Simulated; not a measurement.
Point defect Si interstitial started as a split pair with Si + As on the Si site in silicon

Calculation: PBE, PAW (plane waves to 420 eV). Cell: 64 sites, 2×2×2; final energies on a 2×2×2 shifted mesh. Sites at the start: split with Si along <110>; Si 2.37 Å away. Finite-size correction: monopole term and site-potential alignment. Dielectric constants: PBE linear response of the host. Host gap at this level: 0.61 eV. A cell of this size leaves errors of a few tenths of an eV. PBE underestimates the host's gap, which shifts levels and can delocalise carriers. Spin–orbit coupling is left out. Each state is the lowest found from its start.

Formation energies E_f are given with the Fermi level at the valence-band maximum. Chemical conditions: impurity bounded by its compound with the host (Δμ(As) = -0.13 eV, bounded by SiAs2 (Pbam); only phases computed here count, gases as isolated molecules at 0 K). Reference phases: As: rhombohedral As.

| charge | moment (μB) | point group | largest move off a lattice site (Å) | image correction with alignment (eV) | E_f, impurity bounded by its compound with the host (eV) |
|---|---|---|---|---|---|
| +1 | not spin-polarised | Cs | 0.17 | 0.37 | 3.39 |
| 0† | quenched | – | 0.15 | 0.00 | 3.85 |
| −1† | not spin-polarised | – | 0.18 | -0.15 | – |

† Not settled in this cell, so no level is given: charge 0: a level filled in part, carriers not clearly localised; charge −1: carriers not clearly localised, level within 0.1 eV of a band edge or past it.

Point groups are those of the whole cell at tolerances of 0.03 and 0.1 Å ("near" where only the looser one holds); none is given for unsettled states.

Starting moments that weren't kept: charge 0 began with 1 μB and ended with 0.0.

Flagged in the runs: a doubtful potential alignment, a strain field that reaches the edge of the cell.
